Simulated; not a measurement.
Structures of equal composition on the (111) surface of fcc Ir: a pseudomorphic layer of Cu in the host's stacking; a pseudomorphic layer of Cu in the other hollow. The slabs share one bottom face, and each structure is named by its start. These are constructed structures in small cells; real faces may alloy, dewet or reconstruct in larger ones, and not all known structures of the face are among them. Slabs of about 11 Å, Fermi-Dirac smearing of 0.1 eV. Bottom of the slabs: a bare face, its two planes held. Relaxed from the named starts with such symmetry as they have, on meshes of like density; energies extrapolated to zero smearing; spin only where a row says so; no spin-orbit coupling, no U. Brackets mark spin-polarised runs, whose order is one that fits the cell.

Calculation: PBE (plane waves to 420 eV, PAW).

Order them by energy per 1x1 cell (lowest first) at the level PBE.

a pseudomorphic layer of Cu in the host's stacking (0.000 eV), a pseudomorphic layer of Cu in the other hollow (0.044 eV)
